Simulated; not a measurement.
## Step by step: surface energy of the SnO2(110) slab, the mean of its two faces

Consider the surface energy of the SnO2(110) slab, the mean of its two faces. Reaction: 16 SnO2 (rutile) → cell A.

A: a slab of SnO2 (rutile, P4₂/mnm) cut along (110), 48 atoms, rectangular cell of 6.48 × 6.83 Å (44.2 Å²), symmetry Pmma within 0.02 Å, 13.1 Å thick under 16 Å of vacuum, in-plane vectors held at the crystal's; planes from bottom to top: (O2 | Sn4O4 | O2) × 4; all atoms within 0.5 Å of the crystal's sites, in a cell too small to show a reconstruction; spin state with PBE: run without spin.

Setting: static, neutral cells (PAW) whose structures rest at the PBE level. The program runs with its default PAW set. Other levels take these structures. The lattices are those relaxed with PBE, so at other levels the solids can be strained, which adds to the spread. Larger cells are relaxed from a start prepared with the learned potential CHGNet, on a coarser mesh till forces fall under 0.03 eV/Å, which some starts already meet. A dispersion term (D3(BJ), or D4 for r2SCAN) was computed beside these levels and is taken off wherever the name lacks it. Spin-orbit coupling is left out.

Total energies of the cells in eV, at zero smearing width. They compare only within one column; the weights balance every element.

```
cell               atoms  weight            PBE            LDA
-----------------  -----  ------  -------------  -------------
A: SnO2(110) slab     48      +1  -114538.46056  -111834.44396
SnO2 (rutile)         12      −4   -28635.93772   -27960.42505
```

PBE: (-114538.46056) − 4 × (-28635.93772) = 5.2903 eV; dividing by 2 × 44.213 Å² and converting at 16.022 J/m² per eV/Å² gives 0.96 J/m².

LDA: (-111834.44396) − 4 × (-27960.42505) = 7.2563 eV; dividing by 2 × 44.213 Å² and converting at 16.022 J/m² per eV/Å² gives 1.31 J/m².
